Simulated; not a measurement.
Subject: the surface energy of the Mo(110) slab, the mean of its two faces. Reaction: 4 Mo (bcc) → cell A.

A: a slab of Mo (bcc, Im-3m) cut along (110), 4 atoms, oblique cell of 3.16 × 2.74 Å (7.1 Å²), symmetry Cmme, 6.5 Å thick under 16 Å of vacuum, in-plane vectors held at the crystal's; planes from bottom to top: Mo × 4; all atoms within 0.5 Å of the crystal's sites, so no reconstruction; spin state with PBE: run without spin.

Setting: static, neutral cells (PAW) whose structures rest at the PBE level. The program runs with its default PAW set. Other levels take these structures. The lattices are those relaxed with PBE, so at other levels the solids can be strained, which adds to the spread. No value here includes a dispersion term.

Measured surface energy, not of this face alone: 2.90 J/m² (average face, approximate extrapolation to 0 K; as tabulated in arXiv:mtrl-th/9602003). It is no value for one ideal face, so it sets the scale and ranks no level.

**Question.** What do the levels (PBE, LDA, PBEsol, RPBE, r2SCAN) give beside the measured value?

**Answer.** 
| Method | computed (J/m²) | computed less measured |
|---|---|---|
| PBE | 2.83 | -0.07 |
| LDA | 3.24 | 0.34 |
| PBEsol | 3.14 | 0.24 |
| RPBE | 2.65 | -0.25 |
| r2SCAN | 3.05 | 0.15 |

The levels span 0.59 J/m², from RPBE (2.65) to LDA (3.24).
